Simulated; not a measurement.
ZnS under load (space group R3m), r2SCAN with spin-orbit coupling, rigid bands run with an electronic-structure code. Condition of this run: uniaxial stress along [111] of 2 GPa (compression positive) (the target of the relaxation). Band gap 2.66 eV, N_c = 2.27e18 cm⁻³ and N_v = 2.22e19 cm⁻³ at 300 K, direction-averaged conductivity masses of 0.206 mₑ (electrons) and 0.641 mₑ (holes). Take k_BT = 0.02585 eV.

Q: What thermal injection velocity √(2k_BT/πm) do the direction-averaged masses give for a ballistic channel?

A: 1.19e7 cm/s for electrons and 6.72e6 cm/s for holes, a ratio of √(m_h/m_e) = 1.76, for dilute carriers. For holes this is only a rough guide: under this load they are much lighter along [111] than across it, so a real channel's value depends on its direction.

Q: Find the intrinsic carrier density and the intrinsic Fermi level.

A: n_i = √(N_c N_v) exp(−E_g/2k_BT) = 7.10e18 × exp(−51.45) = 3.2e-4 cm⁻³. The level lies (k_BT/2) ln(N_v/N_c) = 29 meV from mid-gap (positive towards the conduction band). Each 0.1 eV added to the gap lowers n_i by a factor of 6.9.

Rigid bands with the computed gap, which r2SCAN puts too low for ZnS, so the real n_i is far smaller; masses take one relaxation time for all states.
